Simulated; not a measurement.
Subject: the energy change from cell B to cell A (net 1 S taken out, other atoms rearranged, in a slab cell with four atoms a plane). Reaction: cell B → cell A + S (Fddd). The sign is products less reactants.

Cell A: a layer of MoS2 (R3m), 12 atoms, hexagonal cell of 6.31 Å (34.4 Å²), symmetry P3m1 within 0.02 Å, 3.2 Å thick under 16 Å of vacuum, in-plane vectors held at the crystal's; planes from bottom to top: S4 | Mo4 | O | S3, its two faces unlike (dipole correction applied); added, foreign or displaced atoms, within the planes: O bound to 3 Mo at 2.08 Å; the host is a cell whose start was taken from, or built on, an entry of a structure database, and that this text hasn't matched to a measured one; spin state with PBE: run without spin, k-point mesh 6×6×1.
```xyz
12
Lattice="6.3064 0.0000 0.0000 3.1532 5.4615 0.0000 0.0000 0.0000 18.9094" Properties=species:S:1:pos:R:3 pbc="T T T"
Mo     0.0487     0.0281     9.4636
O      1.5766     0.9102    10.5594
S      1.5766     0.9102     7.8163
Mo     1.5766     2.6745     9.4636
S      3.1501     3.6428    11.0404
S      3.1336     3.6523     7.9227
Mo     3.1045     0.0281     9.4636
S      4.7298     0.9067    11.0404
S      4.7298     0.8876     7.9227
Mo     4.7298     2.7307     9.4745
S      6.3095     3.6428    11.0404
S      6.3260     3.6523     7.9227
```

Cell B: a layer of MoS2 (R3m), 13 atoms, hexagonal cell of 6.31 Å (34.4 Å²), symmetry P3m1 within 0.02 Å, 4.5 Å thick under 16 Å of vacuum, in-plane vectors held at the crystal's; planes from bottom to top: S4 | Mo4 | S4 | O, its two faces unlike (dipole correction applied); added, foreign or displaced atoms, above the top plane: O bound to 1 S at 1.48 Å; the host is a cell whose start was taken from, or built on, an entry of a structure database, and that this text hasn't matched to a measured one; spin state with PBE: run without spin, k-point mesh 6×6×1.
```yaml
crystal:
  lattice:
    - [6.30638, 0.00000, 0.00000]
    - [3.15319, 5.46149, 0.00000]
    - [0.00000, 0.00000, 20.29885]
  atoms:
    - { symbol: Mo, position: [0.99754, 0.99754, 0.46526] }
    - { symbol: S, position: [0.16667, 0.16667, 0.53867] }
    - { symbol: S, position: [0.16667, 0.16667, 0.38941] }
    - { symbol: Mo, position: [0.99754, 0.50492, 0.46526] }
    - { symbol: S, position: [0.16647, 0.66676, 0.54338] }
    - { symbol: S, position: [0.16917, 0.66541, 0.38784] }
    - { symbol: Mo, position: [0.50492, 0.99754, 0.46526] }
    - { symbol: S, position: [0.66676, 0.16647, 0.54338] }
    - { symbol: S, position: [0.66541, 0.16917, 0.38784] }
    - { symbol: Mo, position: [0.50000, 0.50000, 0.46594] }
    - { symbol: S, position: [0.66676, 0.66676, 0.54338] }
    - { symbol: S, position: [0.66541, 0.66541, 0.38784] }
    - { symbol: O, position: [0.16667, 0.16667, 0.61172] }
```

Reference: S (Fddd), 32 atoms in the cell, k-point mesh 4×4×4 on the run's own vectors. Conventional cell: a = 10.325 Å, b = 12.697 Å, c = 24.379 Å, α = 90.00°, β = 90.00°, γ = 90.00°.

Plane-wave PAW calculations with the program, its PAW set soft_1, cutoff 420 eV, 500 eV for r2SCAN. The structures are at rest with PBE+D3(BJ), within the held lattices; other levels are single points on them. HSE06 runs on coarser k-point meshes, mended by the PBE difference between the two meshes. Neutral cells; Fermi-Dirac smearing of at most 0.05 eV in the solids, energies taken to zero width. The lattices are those relaxed with PBE+D3(BJ), so at other levels the solids can be strained, which adds to the spread. Larger cells are relaxed from a start prepared with the learned potential CHGNet, on a coarser mesh till forces fall under 0.03 eV/Å, which some starts already meet. A dispersion term (D3(BJ), or D4 for r2SCAN) was computed beside these levels and is taken off wherever the name lacks it. No zero-point or thermal terms. No structure search was made; lower ones may exist. No Hubbard U is applied. No correction for cell size. Cell A has symmetry P3m1 within 0.02 Å and got no random move, so less symmetric positions, which may lie lower, weren't tried. Cell B has symmetry P3m1 within 0.02 Å and got no random move, so less symmetric positions, which may lie lower, weren't tried.

Task: What is the computed value (PBE)?

Result: -0.76 eV, for cell B → cell A + S (Fddd).

Task: What do the other levels give, and how wide is the spread?

Result: 
```tsv
Functional	value (eV)	less PBE
PBE+D3(BJ)	-0.48	0.28
r2SCAN	-0.80	-0.04
r2SCAN+D4	-0.74	0.02
HSE06	-0.56	0.20
```

The levels shown span 0.32 eV, from r2SCAN (-0.80) to PBE+D3(BJ) (-0.48).
